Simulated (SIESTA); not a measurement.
Input and output of a relaxation of the atoms for Mg (R3m, 3 atoms in the cell) (SIESTA).

Computed with LDA PW92, numerical atomic orbitals TZP, PseudoDojo LDA standard norm-conserving potentials (rewritten from UPF to PSML) in SIESTA 5.4.2.

The change in words: one atom moved by 0.15 angstrom; MD.TypeOfRun: default → Broyden; MD.Steps: default → 40; MD.MaxForceTol: default → 0.002 eV/Ang. Reference geometry:
```yaml
crystal:
  lattice:
    - [1.58792, 0.91678, 7.67678]
    - [-1.58792, 0.91678, 7.67678]
    - [0.00000, -1.83357, 7.67678]
  atoms:
    - { symbol: Mg, position: [0.00000, 0.00000, 0.00000] }
    - { symbol: Mg, position: [0.22193, 0.22193, 0.22193] }
    - { symbol: Mg, position: [0.77807, 0.77807, 0.77807] }
```

Reference input (self-consistent single point, DFT, LDA PW92, numerical atomic orbitals TZP, PseudoDojo LDA standard norm-conserving potentials (rewritten from UPF to PSML)): XC.functional = LDA; XC.authors = PW92; potentials = PseudoDojo LDA standard; PAO.BasisSize = TZP; PAO.EnergyShift = 0.01 Ry; MeshCutoff = 300 Ry; kgrid.MonkhorstPack = 10 10 10; OccupationFunction = MP; OccupationMPOrder = 0; ElectronicTemperature = 100 meV; MaxSCFIterations = 150; SCF.Mixer.Method = Pulay. This run's input differs from it in these lines:

```diff
@@ -17,3 +17,3 @@
 %block AtomicCoordinatesAndAtomicSpecies
-     0.000000000    0.000000000    0.000000000  1
+    -0.000000000   -0.000000012    0.283452391  1
     -0.000000000   -0.000000419    9.658750121  1
@@ -42,2 +42,5 @@
 Diag.ParallelOverK           true
+MD.TypeOfRun                 Broyden
+MD.Steps                     40
+MD.MaxForceTol               0.002 eV/Ang
 WriteForces                  true
```

Log, with long lists cut:

```
        iscf     Eharris(eV)        E_KS(eV)     FreeEng(eV)     dDmax    Ef(eV) dHmax(eV)
   scf:    1    -4830.488166    -4836.376983    -4836.385490  0.953337 -2.920410  3.363151
   scf:    2    -4836.416111    -4836.396652    -4836.405204  0.020430 -2.932524  2.986739
   scf:    3    -4836.522600    -4836.464370    -4836.473107  0.132553 -3.025369  0.126677
   scf:    4    -4836.465441    -4836.465210    -4836.473929  0.009503 -3.027534  0.034060
   scf:    5    -4836.465250    -4836.465242    -4836.473956  0.003349 -3.026562  0.065429
   scf:    6    -4836.465293    -4836.465269    -4836.473982  0.002261 -3.028294  0.017138
   scf:    7    -4836.465262    -4836.465267    -4836.473978  0.001620 -3.029944  0.023251
   scf:    8    -4836.465272    -4836.465270    -4836.473983  0.001300 -3.029765  0.000477
mix: Pulay -- inversion failed, > SVD [rank/size] 5 / 7
   scf:    9    -4836.465270    -4836.465270    -4836.473983  0.000020 -3.029760  0.000043
   scf:   10    -4836.465270    -4836.465270    -4836.473983  0.000004 -3.029762  0.000064
SCF Convergence by DM+H criterion
max |DM_out - DM_in|         :     0.0000037194
max |H_out - H_in|      (eV) :     0.0000638532
SCF cycle converged after 10 iterations

Using DM_out to compute the final energy and forces

siesta: E_KS(eV) =            -4836.4653

siesta: E_KS - E_eggbox =     -4836.4653

siesta: Atomic forces (eV/Ang):
     1   -0.000000   -0.000000   -0.676355
     2    0.000000    0.000000    0.318081
     3    0.000000   -0.000000    0.358974
   Tot    0.000000   -0.000000    0.000701
   Max    0.676355
   Res    0.276384    sqrt( Sum f_i^2 / 3N )
   Max    0.676355    constrained

Stress tensor Voigt[x,y,z,yz,xz,xy] (kbar):       11.10       11.10      -11.18       -0.00       -0.00       -0.00
(Free)E + p*V (eV/cell)    -4836.6278
Target enthalpy (eV/cell)    -4836.4740

   [... lines left out ...]
outcell: Cell volume (Ang**3)        :     67.0541
        iscf     Eharris(eV)        E_KS(eV)     FreeEng(eV)     dDmax    Ef(eV) dHmax(eV)
siesta: FreeEng =     -4836.525134
   [... lines left out ...]
siesta:     0.008378    0.000000    0.000000
siesta:     0.000000    0.008378   -0.000000
siesta:     0.000000   -0.000000   -0.005394

siesta: Cell volume =         67.054072 Ang**3

siesta: Pressure (static):
siesta:                Solid            Molecule  Units
siesta:          -0.00004125         -0.00004177  Ry/Bohr**3
siesta:          -0.00378738         -0.00383547  eV/Ang**3
siesta:          -6.06804685         -6.14510444  kBar
```

The run converged. 

Summary of the result:
Free energy E − TS: -4836.5251 eV
Fermi level (on the code's own zero): -3.02 eV
Pressure: -0.61 GPa
Relaxation steps: 6

The starting cell comes from a database of computed structures (which also holds hypothetical and non-ambient phases and stackings), without a prior relaxation at this level. Its lattice was rescaled by up to half a per cent. For this run, on top of that: one atom moved by 0.15 angstrom. Values carry the incompleteness of an atom-centred basis.

Cost on one core of a shared machine: roughly 6 min.
